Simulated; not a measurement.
BaAl₄ (I4/mmm, No. 139) was calculated with PBE-D3(BJ) (PAW).

Settings: plane-wave cutoff 520 eV, scalar-relativistic PAW data made under PBE.

Computed at the level's own relaxed cell.

### Question
Give the computed equilibrium volume per atom, equilibrium lattice constant a and c axis length.

### Answer

* **equilibrium volume per atom**: 22.75 Å³/atom
* **equilibrium lattice constant a**: 4.503 Å
* **c axis length**: 11.220 Å

Note: the bulk modulus comes from volumes at which shape and atoms were relaxed.

Spin–orbit coupling is not included.

Computed values are for the static lattice.

Computing time: very roughly 40 core-minutes.
